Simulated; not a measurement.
**ZrCl4 adsorbed on different surfaces**

All values below come from PBE-D3(BJ) (plane waves to 420 eV, PAW). Energies are static, against the free molecule and the relaxed surface, one molecule a surface cell, each from one prepared geometry; negative means bound. Cells are small and meshes coarse, so shifts of a tenth of an eV are possible. Spin was allowed only where an open shell was expected (on metallic slabs mostly not); no spin-orbit coupling or Hubbard U.

```json
[
 {"surface": "Si(111):H with one OH", "adsorption energy (eV)": "-0.83", "of which D3 dispersion (eV)": "-0.65"},
 {"surface": "Si(111):H with two NH2", "adsorption energy (eV)": "-0.93", "of which D3 dispersion (eV)": "-0.69"},
 {"surface": "beta-cristobalite SiO2(100) with geminal silanols", "adsorption energy (eV)": "-1.04", "of which D3 dispersion (eV)": "-0.56"},
 {"surface": "alpha-Al2O3(0001), fully hydroxylated", "adsorption energy (eV)": "-1.21", "of which D3 dispersion (eV)": "-0.85"},
 {"surface": "Si(111):H with two OH", "adsorption energy (eV)": "-0.92", "of which D3 dispersion (eV)": "-0.69"}
]
```

### Question
How strongly does each surface hold the molecule without the dispersion term, and by what factor does the residence time at 573 K on the strongest binder exceed that on the weakest, for equal prefactors?

### Answer
Without dispersion (total less D3 part): alpha-Al2O3(0001), fully hydroxylated -0.36 eV; beta-cristobalite SiO2(100) with geminal silanols -0.48 eV; Si(111):H with two NH2 -0.24 eV; Si(111):H with two OH -0.23 eV; Si(111):H with one OH -0.18 eV. Residence times go as exp(-E_ads / kT) with kT = 0.0494 eV, so the ratio is exp((1.21 - 0.83) / 0.0494) = about 10^3.3, for alpha-Al2O3(0001), fully hydroxylated over Si(111):H with one OH.

The cristobalite slab is an idealised model of a hydroxylated silica surface, not a relaxed bulk phase.
